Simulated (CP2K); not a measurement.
CP2K run on RuAl (Pm-3m, 2 atoms in the cell): self-consistent single point.

Level of theory: CP2K with LDA (Pade form), GPW, DZVP-MOLOPT-SR-GTH basis, GTH-PADE potentials (GTH_POTENTIALS).

```
RuAl
1.0
    2.99150     0.00000     0.00000
    0.00000     2.99150     0.00000
    0.00000     0.00000     2.99150
Al Ru
1 1
Direct
  0.50000   0.50000   0.50000
  0.00000   0.00000   0.00000
```

Reference input (self-consistent single point, DFT PBE, GPW, DZVP-MOLOPT-SR-GTH basis, GTH-PBE potentials (GTH_POTENTIALS)): CUTOFF = 500 Ry; REL_CUTOFF = 40 Ry; SMEAR/METHOD = GAUSSIAN; SIGMA = 0.272 eV; KPOINTS/SCHEME = MONKHORST-PACK 9 9 9; XC_FUNCTIONAL = PBE; Al/BASIS_SET = DZVP-MOLOPT-SR-GTH-q3; Al/POTENTIAL = GTH-PBE-q3; Ru/BASIS_SET = DZVP-MOLOPT-SR-GTH-q16; Ru/POTENTIAL = GTH-PBE-q16; METHOD = GPW; EPS_DEFAULT = 1e-10. This run's input differs from it in these lines:

```diff
@@ -43,3 +43,3 @@
     &XC
-      &XC_FUNCTIONAL PBE
+      &XC_FUNCTIONAL PADE
       &END XC_FUNCTIONAL
@@ -75,3 +75,3 @@
       BASIS_SET DZVP-MOLOPT-SR-GTH-q3
-      POTENTIAL GTH-PBE-q3
+      POTENTIAL GTH-PADE-q3
     &END KIND
@@ -79,3 +79,3 @@
       BASIS_SET DZVP-MOLOPT-SR-GTH-q16
-      POTENTIAL GTH-PBE-q16
+      POTENTIAL GTH-PADE-q16
     &END KIND
```

Log, with long lists cut:

```
 SCF WAVEFUNCTION OPTIMIZATION

  Step     Update method      Time    Convergence         Total energy    Change
     1 NoMix/Diag. 0.20E+00      -     7.58855518       -97.4131975479 -9.74E+01
     2 Broy./Diag. 0.20E+00      -     0.06527227       -98.8102088264 -1.40E+00
     3 Broy./Diag. 0.20E+00      -     0.12322897       -97.9415453247  8.69E-01
     4 Broy./Diag. 0.20E+00      -     0.07810550       -96.8437628093  1.10E+00
     5 Broy./Diag. 0.20E+00      -     0.06304832       -96.9972338903 -1.53E-01
     6 Broy./Diag. 0.20E+00      -     0.00310369       -96.9231946374  7.40E-02
   [... 6 lines left out ...]
    13 Broy./Diag. 0.20E+00      -     0.00000155       -96.8868611110 -3.09E-05
    14 Broy./Diag. 0.20E+00      -     0.00000027       -96.8868660642 -4.95E-06
    15 Broy./Diag. 0.20E+00      -     0.00000084       -96.8868663261 -2.62E-07
    16 Broy./Diag. 0.20E+00      -     0.00000005       -96.8868662003  1.26E-07
  *** SCF run converged in    16 steps ***

  Overlap energy of the core charge distribution:               0.00000000000029
  Self energy of the core charge distribution:               -173.58670210085620
  Core Hamiltonian energy:                                     41.12772436807286
  Hartree energy:                                              46.49116191107458
  Exchange-correlation energy:                                -10.91685171088598
  Smearing free energy correction:                             -0.00219866771582
  Fermi energy:                                                 0.46628106628094

  Total energy:                                               -96.88686620031707
  Total energy (extrapolated to sigma->0):                    -96.88576686645916

                     Mulliken Population Analysis

   [... lines left out ...]

 STRESS| Analytical stress tensor [bar]
 STRESS|                        x                   y                   z
 STRESS|      x       -1.91617061618E+05   2.38175437567E-03   2.38174961671E-03
 STRESS|      y        2.38175437567E-03  -1.91618562522E+05   2.38175706054E-03
 STRESS|      z        2.38174961671E-03   2.38175706054E-03  -1.91618695493E+05
 STRESS| 1/3 Trace                                            -1.91618106544E+05
```

The run converged in 16 iterations. Against the reference run the pressure goes from 2.52 to -19.16 GPa. The potentials change along with the functional while the basis stays the same, so this shift also holds the effect of the potentials and of how well the basis fits them, and isn't a measure of LDA against PBE alone.

The starting cell has typed, rounded lattice constants, without a prior relaxation at this level. Its lattice was rescaled by a random factor within 2.5 % of one. Spin polarisation is off. Values carry the incompleteness of an atom-centred basis. With a pressure of about -19 GPa the cell is away from its equilibrium volume at this level.

Cost on one core of a shared machine: roughly 40 s.
